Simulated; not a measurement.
A computed series for PtGe: response to strain

The parent structure is PtGe (space group Pnma, No. 62).

```
CELL_PARAMETERS angstrom
      5.81902     0.00000     0.00000
      0.00000     3.75731     0.00000
      0.00000     0.00000     6.17517
ATOMIC_POSITIONS crystal
  Pt 0.99785 0.25000 0.19241
  Pt 0.49785 0.25000 0.30759
  Pt 0.00215 0.75000 0.80759
  Pt 0.50215 0.75000 0.69241
  Ge 0.18636 0.25000 0.58845
  Ge 0.68636 0.25000 0.91155
  Ge 0.81364 0.75000 0.41155
  Ge 0.31364 0.75000 0.08845
```

Cartesian axes are those of the cell as printed.

Strains are applied to the cell and any free atomic positions relax; under biaxial strain the out-of-plane vector relaxes too.

Calculations: PBE, PAW, 420 eV (without spin-orbit coupling), earlier PAW set.

| change | shortest interatomic distance | space group |
|---|---|---|
| base | 2.509 Å | Pnma (No. 62) |
| biaxial strain +3.56 %, plane normal [001], relaxed out of plane | 2.520 Å | Pnma (No. 62) |
| isotropic strain +0.19 % | 2.511 Å | Pnma (No. 62) |
| tensor shear ε_xz = −0.92 % | 2.492 Å | P2_1/m (No. 11) |

Without a gap, meshes like the base's 8×12×8 leave anisotropic stresses uncertain by several tenths of a GPa, and small strain energies with them. Stability against distortions was not tested. The final runs are not spin-polarised.
